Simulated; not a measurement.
Starting geometry of a relaxation of a model of amorphous Si25O50H2 on monolayer 1H MoS2 (0001), as a machine-learned potential (CHGNet) left it. It is a model cell: composition and starting density were chosen by hand. There is no vacuum: the film's top faces the underside of the next periodic MoS2 sheet.

```xyz
113
Lattice="9.5540 0.0000 0.0000 0.0000 11.0320 0.0000 0.0000 0.0000 19.1310" Properties=species:S:1:pos:R:3 pbc="T T T"
Mo     9.5464     1.8426     1.8656
Mo     1.5843     4.6055     1.8853
Mo     9.5509     7.3600     1.8996
Mo     1.5919    10.1089     1.8425
Mo     3.1823     1.8371     1.8272
Mo     4.7702     4.5958     1.8676
Mo     3.1812     7.3546     1.8696
Mo     4.7762    10.1122     1.8438
Mo     6.3668     1.8374     1.8543
Mo     7.9504     4.6003     1.9166
Mo     6.3609     7.3586     1.8969
Mo     7.9579    10.1143     1.8688
S      1.5799     0.9198     0.2774
S      9.5338     3.6999     0.3436
S      1.5783     6.4417     0.3186
S      9.5460     9.1799     0.3089
S      4.7845     0.9169     0.2705
S      3.1737     3.6935     0.2925
S      4.7804     6.4395     0.3117
S      3.1841     9.1825     0.2831
S      7.9617     0.9186     0.2941
S      6.3768     3.6888     0.3128
S      7.9512     6.4359     0.3480
S      6.3723     9.1812     0.3035
S      1.5992     0.9136     3.3990
S      9.5539     3.6700     3.4573
S      1.5978     6.4455     3.4552
S      0.0053     9.2094     3.4351
S      4.7684     0.9178     3.4061
S      3.1760     3.6634     3.4103
S      4.7633     6.4290     3.4463
S      3.1850     9.1989     3.4152
S      7.9523     0.9215     3.4287
S      6.3477     3.6622     3.4463
S      7.9540     6.4483     3.4740
S      6.3581     9.2104     3.4379
Si     6.2902     3.7983     9.7610
Si     3.9654    10.4095    10.5988
Si     8.8275     2.0303    10.0263
Si     0.2740     4.5102    15.7944
Si     4.8787     2.5123     7.5806
Si     8.2497     5.4124    13.3995
Si     2.1197     8.3112    11.2157
Si     3.0829     6.5610     9.9712
Si     5.1655     8.2928     8.9249
Si     8.3265     5.8345    10.3812
Si     1.5675     0.4989     6.9171
Si     1.1622     4.4181     9.2037
Si     8.2854    10.9544    12.1008
Si     4.1910    10.7296     7.6185
Si     0.6159    10.3283    14.5811
Si     5.4003     0.7645    12.9465
Si     0.7474     7.5765    13.6647
Si     3.4301     0.3290    15.1390
Si     2.7748     5.4023    14.5076
Si     9.3150    10.8813     8.2185
Si     2.6431     3.1711     7.1620
Si     4.3575     3.0613    14.4558
Si     7.9543     8.7616     9.8427
Si     8.0897     7.0347    16.0212
Si     5.6736     5.5554    14.9039
O      6.9881     0.4883    12.8968
O      9.4599     5.4348     9.2905
O      9.1312     1.0900    11.3242
O      4.3750     6.8455     8.9891
O      6.7691     8.2131     8.8648
O      6.1455     3.3146     8.1880
O      2.4649     5.0469    10.0058
O      5.2377     0.9326     7.2456
O      0.8133     8.1420    12.1524
O      3.4829     2.5983     8.5091
O      4.7404     9.1899     7.6161
O      6.8684     5.3409     9.8308
O      4.1824     6.2337    14.7513
O      0.1962     3.0705    16.5167
O      0.6021     2.9647     9.7372
O      8.7494     6.9375    14.0171
O      1.6814     2.0575     6.4721
O      7.5227     2.9176    10.3948
O      1.9830     0.1870    14.3593
O      9.0870     4.3492    14.3041
O      5.3733     4.0018    15.3527
O      3.3022     7.1493    11.5192
O      1.1127     8.7370    14.7190
O      4.7120     0.4775    11.5072
O      8.3517     1.0436     8.7810
O      1.6655     4.3766     7.6359
O      3.2296     4.0235    13.7443
O      1.3000     0.3292     8.5553
O      1.7553     6.3161    13.6567
O      4.8912     9.0910    10.3312
O      3.6556     1.9465    15.4130
O      4.0905     3.3408     6.3516
O      6.5661     6.4436    15.9175
O      8.2452     8.5286    16.3392
O      8.4052     7.4219    10.6107
O      8.6863     5.2100    11.8618
O      4.6282    10.8968    14.0818
O      6.6230     5.4357    13.5435
O      2.5979     9.8687    11.3181
O      9.0074     9.4083     8.7885
O      2.9479    10.7512     6.5492
O      0.0612    10.9018     6.5700
O      9.3245    10.8102    15.8645
O      1.8695     4.9294    15.7883
O      9.0415     5.7863    16.4721
O      7.6999     9.8643    11.0192
O      9.2917    10.3597    13.2045
O      5.2129     2.3517    13.2731
O      3.7351     0.0169     9.1450
O      1.9104     7.7331     9.6650
H      9.2390     2.3233    16.1578
H      8.8009     9.9992    16.2092
```

Computed with PBE, scalar-relativistic without spin-orbit coupling (plane waves to 420 eV, PAW). Sampling: the zone centre alone; Fermi-Dirac width 0.05 eV; no spin polarisation. One k-point is coarse where levels lie close to the Fermi energy, as here: forces can move by some tenths of an eV/Å on a denser mesh. The cell is held.

Neighbours within Mo-Mo 3.04 Å, Mo-S 2.67 Å, Mo-Si 2.74 Å, Mo-O 2.42 Å, Mo-H 2.04 Å, S-S 2.46 Å, S-Si 2.53 Å, S-O 2.05 Å, S-H 1.63 Å, Si-Si 2.60 Å, Si-O 1.92 Å, Si-H 1.70 Å, O-O 1.58 Å, O-H 1.16 Å, H-H 0.90 Å count as bonded. Two atoms of Mo, S or Si that share two O atoms don't count as bonded, nor two that share one unless they lie closer than Mo-Mo 2.95 Å, Mo-S 2.60 Å, Mo-Si 2.66 Å, S-S 2.25 Å, S-Si 2.31 Å, Si-Si 2.38 Å.

Q: What does the relaxation do?

A: The energy falls by 9 meV/atom in 25 steps, and the largest force component goes from 0.45 to 0.009 eV/Å. Self-consistency was reached. Stress components of up to 1.2 GPa stay. Mean coordination at one set of cut-offs (crystal and film together; Mo not listed): S 3.00 to 3.04, Si 3.88 to 3.92, O 1.98 to 1.98, H 1.00 to 1.00. A later run seeded with moments kept them and lay lower, so this end isn't the lowest state found.

Q: Which 12 atoms move most, and how (Å, apart from the cell's own change and a common shift)?

A: 
| atom | dx | dy | dz |
|---|---|---|---|
| Si60 | -0.21 | -0.32 | 1.06 |
| O94 | -0.15 | -0.32 | 0.71 |
| O95 | -0.05 | -0.31 | 0.54 |
| O99 | 0.11 | 0.32 | 0.45 |
| O72 | 0.44 | 0.09 | -0.18 |
| O106 | -0.07 | -0.25 | 0.40 |
| O110 | 0.43 | 0.08 | -0.15 |
| O101 | 0.38 | -0.06 | 0.24 |
| H113 | 0.06 | -0.41 | 0.16 |
| O104 | 0.02 | -0.40 | 0.15 |
| O77 | 0.28 | 0.07 | -0.31 |
| O68 | 0.28 | 0.02 | -0.31 |
